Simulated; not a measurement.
The reference is Ir in the simple cubic structure (space group Pm-3m, No. 221; a = 2.542 Å; a hypothetical phase, not in the database extracts checked; relaxed with 0.1 eV smearing). Axes: x, y, z lie along the cube axes.

The change: compressive biaxial strain of 2.03 % in the plane normal to [001], as in epitaxy on a mismatched substrate; the out-of-plane cell vector and the atoms relax.

Levels (PAW): PBEsol (420 eV, no SOC); PBEsol+SOC (420 eV, with spin-orbit coupling).

The geometry is relaxed with PBEsol.

| Item | Value |
|---|---|
| PBEsol pressure | 9.3 GPa |

With PBEsol+SOC at the same geometry, the pressure rises by 1.1 GPa, from 9.3 GPa to 10.4 GPa.

Single points use the geometry relaxed with PBEsol. The spin-orbit shifts are approximate. No phonon test of stability was made. The runs without spin-orbit coupling are not spin-polarised.
